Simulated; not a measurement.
## A computed series for Sn: response to strain

The parent structure is Sn in the diamond structure (space group Fd-3m, No. 227; relaxed with 0.1 eV smearing).

```
CELL_PARAMETERS angstrom
      0.00000     3.32808     3.32808
      3.32808     0.00000     3.32808
      3.32808     3.32808     0.00000
ATOMIC_POSITIONS crystal
  Sn 0.00000 0.00000 0.00000
  Sn 0.25000 0.25000 0.25000
```

Cartesian axes are those of the cell as printed.

Strains are applied to the cell and any free atomic positions relax; under biaxial strain the out-of-plane vector relaxes too.

The values are results of plane-wave PAW DFT at the PBE level (unnamed code 420 eV), no spin-orbit coupling, not measurements.

Candidates:
(a) biaxial strain +1.00 %, plane normal [001], relaxed out of plane
(b) biaxial strain −0.50 %, plane normal [001], relaxed out of plane
(c) biaxial strain +3.00 %, plane normal [001], relaxed out of plane

### Question
Order them by out-of-plane strain, highest first.

### Answer
(b) biaxial strain −0.50 %, plane normal [001], relaxed out of plane (+0.47 %), (a) biaxial strain +1.00 %, plane normal [001], relaxed out of plane (-0.97 %), (c) biaxial strain +3.00 %, plane normal [001], relaxed out of plane (-2.91 %)

No phonon test of stability was made.
